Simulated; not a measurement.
Al3Pt2 (P-3m1, No. 164; cell taken from a computed entry) was calculated with PBE-D3(BJ) (PAW).

Numerical settings: plane-wave cutoff 520 eV, scalar-relativistic PAW data made under PBE.

Computed at the level's own relaxed cell.

Q: What does this level give for the lattice parameter a and lattice parameter c?

A: 
lattice parameter a: 4.191 Å
lattice parameter c: 5.188 Å

Note: the relaxation could not lower the start's symmetry, so the cell can be a saddle point above a distorted one.

Spin–orbit coupling is not included.

The computed numbers hold no vibrational or temperature effects.

Cost on a shared machine: around 2.7 core-minutes (rough).

The program is a code for electronic structure.
